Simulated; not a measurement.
**Mg₂Sn (space group Fm-3m, No. 225)**

```cif
data_Mg2Sn
_chemical_formula_sum 'Sn1 Mg2'
_space_group_name_H-M_alt 'P 1'
_space_group_IT_number 1
_cell_length_a 4.77052
_cell_length_b 4.77052
_cell_length_c 4.77052
_cell_angle_alpha 60.000
_cell_angle_beta 60.000
_cell_angle_gamma 60.000
loop_
_space_group_symop_operation_xyz
  'x, y, z'
loop_
_atom_site_label
_atom_site_type_symbol
_atom_site_fract_x
_atom_site_fract_y
_atom_site_fract_z
_atom_site_occupancy
Sn1 Sn 0.00000 0.00000 0.00000 1
Mg1 Mg 0.25000 0.25000 0.25000 1
Mg2 Mg 0.75000 0.75000 0.75000 1
```

Computed with PBEsol/PAW, scalar-relativistic without spin-orbit coupling. Γ-centred 12×12×12 mesh, Fermi–Dirac width 0.05 eV.

| Item | Result |
|---|---|
| Volume per atom | 25.59 Å³ |
| Density | 3.62 g/cm³ |
| Band gap | zero |
| Total energy | -3258.168 eV/atom (σ→0; compares only within this code and set-up) |

Whether these cells are dynamically stable was not tested.
